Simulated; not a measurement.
# How far PBE and PBEsol part for BeSe, biaxial strain −3.08 %, plane normal [001], relaxed out of plane

Take BeSe in the zinc blende structure (space group F-43m, No. 216; a = 5.1777 Å) as the base. Axes: x, y, z lie along the cube axes.

(Cell as relaxed with PBE.)

Levels (PAW, earlier PAW set): PBE (420 eV, no spin-orbit coupling); PBEsol (420 eV, no spin-orbit coupling).

Each level relaxes its own structure.

| base | PBE | PBEsol |
|---|---|---|
| volume per atom | 17.35 Å³ | 16.86 Å³ |
| lattice parameter a | 5.178 Å | 5.129 Å |
| band gap | 2.67 eV | 2.47 eV |

Modification: compressive biaxial strain of 3.08 % in the plane normal to [001], as in epitaxy on a mismatched substrate; the out-of-plane cell vector and the atoms relax.

| quantity | PBE | PBEsol |
|---|---|---|
| smallest direct gap | 4.39 eV | 4.44 eV |
| energy relative to the base (free energy F) | +15 meV/atom | +15 meV/atom |
| ratio −ε⊥/ε∥ | 0.75 | 0.79 |
| valence-band top at Γ (three highest levels, from the VBM) | 0.00, 0.00, -0.33 eV | 0.00, 0.00, -0.35 eV |

PBE's smallest direct gap lies 0.05 eV below PBEsol's; PBE's ratio −ε⊥/ε∥ lies 0.04 below PBEsol's; the two agree on the energy relative to the base. Neither level is exact; PBEsol is the comparison here, not a measurement.

Gaps are Kohn–Sham eigenvalue differences; semilocal functionals usually give less than the measured gap. No phonon test of stability was made.
